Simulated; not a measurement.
Input for (CdSe)7/(HgTe)5 zinc blende (110) superlattice on CdSe (CdSe held in this type, which need not be the stable form):

Input:
```yaml
crystal:
  lattice:
    - [4.38166118, 0.0, 0.0]
    - [0.0, 6.194813743, 0.0]
    - [0.0, 0.0, 27.639391803]
  atoms:
    - { symbol: Cd, position: [0.0, 0.0, 0.0] }
    - { symbol: Se, position: [0.5, 0.25, 0.0] }
    - { symbol: Cd, position: [0.5, 0.5, 0.0792648] }
    - { symbol: Se, position: [0.0, 0.75, 0.0792648] }
    - { symbol: Cd, position: [0.0, 0.0, 0.1585296] }
    - { symbol: Se, position: [0.5, 0.25, 0.1585296] }
    - { symbol: Cd, position: [0.5, 0.5, 0.2377944] }
    - { symbol: Se, position: [0.0, 0.75, 0.2377944] }
    - { symbol: Cd, position: [0.0, 0.0, 0.3170592] }
    - { symbol: Se, position: [0.5, 0.25, 0.3170592] }
    - { symbol: Cd, position: [0.5, 0.5, 0.396324] }
    - { symbol: Se, position: [0.0, 0.75, 0.396324] }
    - { symbol: Cd, position: [0.0, 0.0, 0.4755887] }
    - { symbol: Se, position: [0.5, 0.25, 0.4755887] }
    - { symbol: Hg, position: [0.5, 0.5, 0.5597358] }
    - { symbol: Te, position: [0.0, 0.75, 0.5597358] }
    - { symbol: Hg, position: [0.0, 0.0, 0.6487651] }
    - { symbol: Te, position: [0.5, 0.25, 0.6487651] }
    - { symbol: Hg, position: [0.5, 0.5, 0.7377944] }
    - { symbol: Te, position: [0.0, 0.75, 0.7377944] }
    - { symbol: Hg, position: [0.0, 0.0, 0.8268237] }
    - { symbol: Te, position: [0.5, 0.25, 0.8268237] }
    - { symbol: Hg, position: [0.5, 0.5, 0.915853] }
    - { symbol: Te, position: [0.0, 0.75, 0.915853] }
basis:
  ecutwfc: 420
  ecutrho_ratio: 4
  xc_grid: 2
kpoints:
  mp_grid: { grid: [7, 5, 1] }
hamiltonian:
  xc: pbe
  dispersion: none
  pseudopotentials: { kind: paw }
scf:
  n_extra_bands: 28
  occupations: { method: fermi_dirac, width: 0.01 }
output:
  forces: true
  stress: true
  eigenstates:
    kpoints:
      - [0, 0, 0]
      - [0, 0, 0.5]
      - [0.5, 0.5, 0]
      - [0.5, 0, 0]
      - [0, 0.5, 0]
    e_range: [-4.0, 6.0]
    localisation: true
relax:
  f_tol: 0.02
  max_steps: 60
  cell: { fix: [a, b, angles], stress_tol: 0.08 }
```

Calculation: PBE (plane waves to 420 eV, PAW). No spin–orbit coupling. Its k-point mesh 7×5×1, Fermi–Dirac width 0.01 eV.

Task: Write the closing report of this run, without the band table and long remarks, to eight decimals at most.

Result: 
```
SCF converged after 7 iterations
Free energy (F): -200041.563545 eV
Harris-Foulkes:  -200041.563545 eV  (|F-HF|=1.75e-10)
Internal energy: -200041.563544 eV  (E = F + TS)
E sigma→0 (E₀):  -200041.563544 eV
Entropy (-TS):   -0.000001 eV (0.000 meV/atom)
Fermi energy:    8.017187 eV
--- Per-component energies (eV) ---
  E_band       = -10253.976649
  E_kinetic    = 8279.856906
  E_local      = -72855.374158  (includes V_loc(G=0)·N_el)
  E_nonlocal   = -5123.585659
  E_hartree    = 34933.305558
  E_xc         = -3686.369943
  E_vxc        = -4065.560974  (∫ρ·V_xc dr)
  E_paw        = -114997.671437  (= ΣΔE_a)
  E_vpaw       = -6355.924629  (= ΣTr[D̂ρ^β])
  E_aug_tail   = -0.000719  (compensation charges beyond the density's cutoff)
  E_ewald      = -46591.724091
  E_smearing   = -0.000001  (= −TS)
  E_closure    = 0.000000  (closes the sum)
  Σ components = -200041.563545   (vs F -200041.563545, Δ=0.00e0)
--- Forces (eV/Å), atoms counted from 1 ---
  atom   1  Cd     0.00000000    -0.00057005    -0.00945802
  atom   2  Se    0.00000000     0.01496036    -0.01672415
  atom   3  Cd     0.00000000     0.00238300    -0.00234211
  atom   4  Se     0.00000000    -0.00474302    -0.00712164
  atom   5  Cd     0.00000000     0.00772883     0.00253073
  atom   6  Se    0.00000000    -0.00480612     0.00032256
  atom   7  Cd     0.00000000    -0.00200346     0.00000000
  atom   8  Se    0.00000000     0.00129252    0.00000000
  atom   9  Cd     0.00000000     0.00772883    -0.00253073
  atom  10  Se    0.00000000    -0.00480612    -0.00032256
  atom  11  Cd     0.00000000     0.00238300     0.00234211
  atom  12  Se    0.00000000    -0.00474302     0.00712164
  atom  13  Cd     0.00000000    -0.00057005     0.00945802
  atom  14  Se    0.00000000     0.01496036     0.01672415
  atom  15  Hg     0.00000000    -0.01479107    -0.01156858
  atom  16  Te     0.00000000     0.00568773    -0.01278694
  atom  17  Hg     0.00000000    -0.00710596     0.00591345
  atom  18  Te    0.00000000     0.00363486    -0.00514466
  atom  19  Hg     0.00000000    -0.01360580     0.00000000
  atom  20  Te    0.00000000     0.00956162    0.00000000
  atom  21  Hg     0.00000000    -0.00710596    -0.00591345
  atom  22  Te    0.00000000     0.00363486     0.00514466
  atom  23  Hg     0.00000000    -0.01479107     0.01156858
  atom  24  Te    0.00000000     0.00568773     0.01278694
  max |Σ_I F_I| component: 2.01e-6 eV/Å
--- Stress (GPa, compression-positive) ---
        2.299514       0.000000      0.000000
       0.000000       1.476199      0.000000
       0.000000      0.000000      -0.028965
  P = ⅓ Tr σ = 1.2489 GPa (12.489 kbar)
--- Relaxed structure (4 steps of the walk, 4 accepted, 1 SCFs on fresh bases) ---
  F+E_penalty+E_count = -200041.56354460 eV   max|allowed force component| = 1.672e-2 eV/Å   (the final SCF, on the basis selected at the relaxed cell)
  cell:  # Å, volume = 757.3492 Å³
    - [4.38166118, 0.0, 0.0]
    - [0.0, 6.19481374, 0.0]
    - [0.0, 0.0, 27.90160203]
  atoms:
    - { symbol: Cd, position: [0.0, 0.00666414, 0.00353805] }
    - { symbol: Se, position: [0.50000000, 0.25266725, 0.00208742] }
    - { symbol: Cd, position: [0.50000000, 0.50468716, 0.08045207] }
    - { symbol: Se, position: [0.0, 0.75342464, 0.08106836] }
    - { symbol: Cd, position: [0.0, 0.00415427, 0.15954095] }
    - { symbol: Se, position: [0.50000000, 0.25414857, 0.15904323] }
    - { symbol: Cd, position: [0.50000000, 0.50328464, 0.23779439] }
    - { symbol: Se, position: [0.0, 0.75323519, 0.23779439] }
    - { symbol: Cd, position: [0.0, 0.00415427, 0.31604783] }
    - { symbol: Se, position: [0.50000000, 0.25414857, 0.31654555] }
    - { symbol: Cd, position: [0.50000000, 0.50468716, 0.39513671] }
    - { symbol: Se, position: [0.0, 0.75342464, 0.39452042] }
    - { symbol: Cd, position: [0.0, 0.00666414, 0.47205074] }
    - { symbol: Se, position: [0.50000000, 0.25266725, 0.47350136] }
    - { symbol: Hg, position: [0.50000000, 0.47657506, 0.55690903] }
    - { symbol: Te, position: [0.0, 0.76110947, 0.55856511] }
    - { symbol: Hg, position: [0.0, -0.02236112, 0.64809038] }
    - { symbol: Te, position: [0.50000000, 0.26152294, 0.64765863] }
    - { symbol: Hg, position: [0.50000000, 0.47745819, 0.73779439] }
    - { symbol: Te, position: [0.0, 0.76083722, 0.73779439] }
    - { symbol: Hg, position: [0.0, -0.02236112, 0.82749841] }
    - { symbol: Te, position: [0.50000000, 0.26152294, 0.82793015] }
    - { symbol: Hg, position: [0.50000000, 0.47657506, 0.91867975] }
    - { symbol: Te, position: [0.0, 0.76110947, 0.91702367] }
```

Cost: about 28 core-minutes (a rough figure).
